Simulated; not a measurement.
Consider this model of liquid or glassy (it is in mid-quench) Si30N40Ti. The frame is taken from the quench, at a set temperature of 2392 K (mean kinetic temperature of the ramp that ends there 2766 K), run with the CHGNet potential and a short-range wall. N atoms were pushed apart under 1.9 Å during the dynamics, to hinder bonds among them. The volume is set by the preparation, not predicted. It is a model cell: composition and starting density were chosen by hand, and all elements were melted together. Formal charges leave 4 electrons over. Levels lie close to the Fermi energy in this frame, and no moments were tried. The stretch lasted under a few ps.

```
CELL_PARAMETERS angstrom
      9.28953     0.00000     0.00000
      0.00000     9.28953     0.00000
      0.00000     0.00000     9.28953
ATOMIC_POSITIONS crystal
  Si 0.92315 0.16933 0.96134
  Si 0.37668 0.37423 0.08928
  Si 0.99573 0.97008 0.34841
  Si 0.94032 0.73670 0.90019
  Si 0.80908 0.71825 0.21969
  Si 0.78306 0.00768 0.06892
  Si 0.46493 0.55862 0.87520
  Si 0.50914 0.55297 0.58073
  Si 0.30120 0.86250 0.77465
  Si 0.69225 0.53673 0.39555
  Si 0.08752 0.25896 0.07239
  Si 0.49462 0.03962 0.04389
  Si 0.68017 0.26568 0.86285
  Si 0.10451 0.08678 0.67411
  Si 0.53231 0.21260 0.34414
  Si 0.04091 0.59926 0.39442
  Si 0.40775 0.93962 0.35001
  Si 0.49994 0.73189 0.15585
  Si 0.35910 0.31720 0.55273
  Si 0.24414 0.77187 0.29672
  Si 0.95764 0.36577 0.76951
  Si 0.87098 0.25379 0.30285
  Si 0.72485 0.62813 0.83995
  Si 0.80871 0.77642 0.55410
  Si 0.30673 0.12482 0.83965
  Si 0.58302 0.04007 0.62071
  Si 0.09746 0.55244 0.10929
  Si 0.85324 0.11065 0.64131
  Si 0.12584 0.63344 0.71652
  Si 0.11919 0.90406 0.02901
  N  0.75709 0.94526 0.57730
  N  0.21806 0.24882 0.64762
  N  0.18749 0.61065 0.29568
  N  0.15434 0.92429 0.69490
  N  0.49539 0.56699 0.05747
  N  0.69498 0.29982 0.33950
  N  0.89470 0.59921 0.08064
  N  0.18459 0.99958 0.41997
  N  0.68366 0.18369 0.68498
  N  0.20200 0.42575 0.05250
  N  0.63893 0.65548 0.26269
  N  0.31834 0.92396 0.99661
  N  0.13774 0.07931 0.97400
  N  0.69032 0.59680 0.56813
  N  0.45289 0.42067 0.70841
  N  0.42811 0.02905 0.75322
  N  0.94494 0.15848 0.45727
  N  0.23233 0.14678 0.37688
  N  0.90949 0.71393 0.40169
  N  0.07610 0.52962 0.58846
  N  0.11227 0.68241 0.93073
  N  0.44007 0.39093 0.39981
  N  0.80750 0.92324 0.25108
  N  0.52173 0.06544 0.45204
  N  0.56758 0.72451 0.80767
  N  0.91407 0.90032 0.00185
  N  0.35835 0.82834 0.15012
  N  0.74304 0.43031 0.85221
  N  0.93882 0.16364 0.17332
  N  0.10256 0.86253 0.21496
  N  0.35092 0.67991 0.73173
  N  0.86497 0.71187 0.74980
  N  0.96380 0.17475 0.75919
  N  0.95256 0.43723 0.35793
  N  0.96140 0.33765 0.94378
  N  0.47443 0.20965 0.95815
  N  0.60989 0.89698 0.08431
  N  0.72791 0.14782 0.99686
  N  0.48592 0.16683 0.18538
  N  0.41128 0.75067 0.37583
  Ti 0.08090 0.32054 0.46924
```

Calculation: PBE, scalar-relativistic without spin-orbit coupling (plane waves to 420 eV, PAW). Sampling: the zone centre alone; Fermi-Dirac width 0.1 eV; no spin polarisation. One k-point is coarse where levels lie close to the Fermi energy, as here: forces can move by some tenths of an eV/Å on a denser mesh.

**Question.** What static pressure (without the ions' kinetic part) does the frame have on this sampling and cutoff?

**Answer.** 4.21 GPa

**Question.** What forces act on the atoms?

**Answer.** 
| atom | Fx | Fy | Fz |
|---|---|---|---|
| Si1 | -2.20 | -5.21 | -2.65 |
| Si2 | 3.46 | -0.93 | 0.97 |
| Si3 | -0.63 | -0.59 | -2.67 |
| Si4 | -0.15 | 2.04 | 6.48 |
| Si5 | 1.62 | 2.40 | -0.28 |
| Si6 | -1.73 | -10.18 | 7.29 |
| Si7 | -0.62 | 3.16 | -3.72 |
| Si8 | -2.19 | 0.76 | 1.93 |
| Si9 | 3.94 | -0.57 | 0.58 |
| Si10 | 0.09 | -3.77 | -2.93 |
| Si11 | 4.53 | 1.19 | 2.32 |
| Si12 | -0.71 | 0.37 | 1.95 |
| Si13 | -5.14 | -0.62 | -1.35 |
| Si14 | 3.12 | 2.29 | -2.07 |
| Si15 | 1.30 | 3.55 | 1.60 |
| Si16 | 0.21 | -4.42 | 4.27 |
| Si17 | 1.27 | 2.84 | 1.30 |
| Si18 | 6.52 | -1.87 | -0.22 |
| Si19 | 0.05 | 0.84 | 1.64 |
| Si20 | -0.37 | 2.75 | -2.60 |
| Si21 | -0.77 | 3.40 | -2.45 |
| Si22 | -3.18 | 4.52 | 4.68 |
| Si23 | -2.05 | -2.13 | -0.69 |
| Si24 | 0.64 | -3.23 | 1.86 |
| Si25 | 0.27 | 3.21 | 1.46 |
| Si26 | -0.19 | -0.27 | 2.24 |
| Si27 | -3.69 | 5.27 | 0.10 |
| Si28 | -5.04 | -2.22 | -6.25 |
| Si29 | 3.36 | 1.65 | 1.50 |
| Si30 | -0.56 | -0.26 | 2.33 |
| N31 | -0.76 | 1.50 | 1.62 |
| N32 | -0.72 | -1.52 | 1.47 |
| N33 | -1.86 | -4.78 | -2.62 |
| N34 | -0.57 | -3.36 | 1.45 |
| N35 | -2.52 | -1.76 | -0.98 |
| N36 | 1.53 | 1.99 | 0.17 |
| N37 | 1.01 | 1.89 | 1.39 |
| N38 | 1.94 | 3.24 | -0.41 |
| N39 | 0.97 | -0.02 | 1.34 |
| N40 | 0.92 | -4.05 | -0.32 |
| N41 | 2.20 | -0.55 | 1.02 |
| N42 | 0.78 | -2.26 | 0.22 |
| N43 | -1.96 | 5.68 | 0.20 |
| N44 | 0.40 | 1.49 | -0.87 |
| N45 | 0.13 | 0.66 | -1.44 |
| N46 | 2.22 | -4.64 | -2.97 |
| N47 | -1.25 | -1.30 | 0.57 |
| N48 | -1.99 | -0.68 | 0.62 |
| N49 | -2.84 | 2.63 | 0.63 |
| N50 | 0.47 | -0.07 | -4.76 |
| N51 | 1.35 | 0.59 | -0.26 |
| N52 | -0.23 | -1.03 | 1.52 |
| N53 | 1.54 | 0.21 | 0.81 |
| N54 | -1.84 | -1.84 | -0.30 |
| N55 | 2.44 | -3.73 | 2.02 |
| N56 | 2.69 | -0.64 | -3.43 |
| N57 | -3.69 | 2.65 | -1.18 |
| N58 | -0.32 | 2.45 | -1.05 |
| N59 | 3.43 | -0.94 | -4.29 |
| N60 | -1.02 | 1.11 | -0.32 |
| N61 | -3.80 | -0.08 | 0.16 |
| N62 | -0.26 | 0.03 | -4.43 |
| N63 | -0.02 | -2.46 | 2.41 |
| N64 | -1.32 | -1.66 | -2.45 |
| N65 | 3.08 | 1.52 | 5.71 |
| N66 | -2.45 | 2.33 | -4.82 |
| N67 | -0.50 | 0.53 | -1.26 |
| N68 | 0.96 | 4.51 | -3.91 |
| N69 | -2.40 | -3.26 | -1.05 |
| N70 | 0.75 | 1.68 | 1.50 |
| Ti71 | 2.32 | -0.07 | 1.69 |
(forces in eV/Å)
